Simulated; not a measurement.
An H-capped Si nanowire along [100], 9 atoms a period besides the caps, relaxed period 5.485 Å, atoms relaxed at each strain.

```csv
strain,energy (meV a period),axial force (nN)
-0.015,+5.2,-0.17
+0.015,+3.0,+0.14
```

Level of theory: PBE (plane waves to 420 eV, PAW). Mesh 1×1×6. No spin polarisation. Periodic along z alone, with about 11 Å of vacuum beside it. An idealised model, cut from the bulk lattice. Symmetry and one short period hold its shape; lower forms weren't sought. Buckling under compression is shut out by symmetry and the short period. Energies are free energies at a Fermi–Dirac width of 0.02 eV, from the unstrained cell.

Largest distance between nuclei across the axis 7.4 Å.

Task: Work out the axial stiffness dF/dε in two ways, and what it means for a modulus.

Result: From the forces: (+0.14 − (-0.17))/0.030 = 10.3 nN. From the energies: (E₊ + E₋)/(ε² c) = 0.0082 eV/(0.015² × 5.485 Å) = 6.64 eV/Å = 10.6 nN. The two agree to within 3 %. A modulus needs an area, which is a convention at this size: a disc as wide as the nuclei (7.4 Å) gives 24 GPa, one 2.5 Å wider 13 GPa.
